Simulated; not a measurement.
A zone-centre phonon calculation of Br (Cmce, 4 atoms in the cell) with the program.

Level of theory: PBE, PAW files (plane waves).

```
Br
1.0
    2.25590    -3.35868     0.00000
    2.25590     3.35868     0.00000
    0.00000     0.00000     8.78191
Br
4
Direct
  0.86100   0.86100   0.88900
  0.63900   0.63900   0.38900
  0.36100   0.36100   0.61100
  0.13900   0.13900   0.11100
```

Reference input (self-consistent single point, DFT, PBE, plane waves, PAW files): kpoints.mp_grid.grid = 5 5 2; hamiltonian.xc = pbe; hamiltonian.pseudopotentials = {kind: paw} (the program's default PAW files); scf.occupations.method = fermi_dirac; scf.occupations.width = 0.02 eV. This run's input differs from it in these lines:

```diff
@@ -17,6 +17,4 @@
   occupations: { method: fermi_dirac, width: 0.02 eV }
-output:
-  forces: true
-  eigenvalues: true
-  stress: true
+phonons:
+  method: dfpt
```

The program printed (abridged):

```
SCF iter   1: F=—  HF=-11133.025711 eV  |F-HF|=—  |Δ(HF+E_count)|=         —  Δρ=3.62e-2  dr2=1.16e0  ethr=3.10e-3  ⟨swp⟩=7.3  Hψ=1689  notcnv=0
all-band conjugate gradients solve this SCF's bands
preconditioner: auto → Resta (q_TF=auto, 2.104 Å⁻¹)
SCF iter   2: F=—  HF=-11132.711985 eV  |F-HF|=—  |Δ(HF+E_count)|=   3.14e-1  Δρ=1.85e-2  dr2=3.17e-1  ethr=3.10e-3  ⟨swp⟩=2.0  Hψ=503  notcnv=0
   [... lines left out ...]
SCF iter   7: F=—  HF=-11132.615370 eV  |F-HF|=—  |Δ(HF+E_count)|=   3.95e-7  Δρ=2.71e-6  dr2=1.04e-8  ethr=1.26e-9  ⟨swp⟩=2.4  Hψ=602  notcnv=0
SCF iter   8: F=—  HF=-11132.615370 eV  |F-HF|=—  |Δ(HF+E_count)|=   1.85e-8  Δρ=2.82e-7  dr2=1.28e-10  ethr=3.71e-11  ⟨swp⟩=2.0  Hψ=539  notcnv=0
SCF iter   9: F=—  HF=-11132.615370 eV  |F-HF|=—  |Δ(HF+E_count)|=  2.64e-10  Δρ=7.51e-8  dr2=1.04e-11  ethr=1.00e-12  ⟨swp⟩=6.0  Hψ=1646  notcnv=0
SCF iter  10: F=-11132.615370 eV  HF=-11132.615370 eV  |F-HF|=3.64e-12  |Δ(HF+E_count)|=  7.28e-12  Δρ=1.75e-8  dr2=3.85e-13  ethr=1.00e-12  ⟨swp⟩=5.0  Hψ=1404  notcnv=0
SCF 1 converged in 10 iterations: F = -11132.615370 eV  dr2 = 3.85e-13
DFPT response loops at Γ: preconditioner auto → Resta (q_TF=auto, 2.104 Å⁻¹)  ε∞=5.9 (no band partly filled) …
Free energy (F): -11132.615370 eV
Internal energy: -11132.615370 eV  (E = F + TS)
E sigma→0 (E₀):  -11132.615370 eV
Fermi energy:    2.590165 eV
--- Phonons (Γ-DFPT): 3 representative perturbations + reference, on 18 of 50 k-points (Σ response iterations 9) ---
  k mesh reduced under 2 symmetry operations, with k and −k counted as one. Each operation leaves every solved displacement unchanged or reverses it
  ASR residual: 4.242e-5 → 0.000e0 eV/Å²; symmetrization residual: 2.511e-6 eV/Å²
  ASR residual per site (eV/Å²): 4.24e-5 4.24e-5 4.24e-5 4.24e-5
  Γ frequencies (cm⁻¹): -37.88 0.00 0.00 0.00 38.06 38.12 51.93 63.98 69.82 86.30 279.98 293.11
  non-analytic LO–TO correction: not included (Born effective charges unavailable; polar crystals: no LO–TO splitting at Γ)
```

The run converged in 10 iterations. 

Summary of the result:
- Free energy E − TS (on the zero of these files) = -11132.6154 eV
- Top of the valence band (on the code's own zero) = 1.72 eV
- Gap on the k-point mesh = 1.73 eV
- Zone-centre frequencies (cm⁻¹; negative means imaginary) = -38, 0, 0, 0, 38, 38, 52, 64, 70, 86, 280, 293

The starting cell has typed, rounded lattice constants, without a prior relaxation at this level. Its lattice was rescaled by a random factor within 2.5 % of one.

Keys are those of the program.
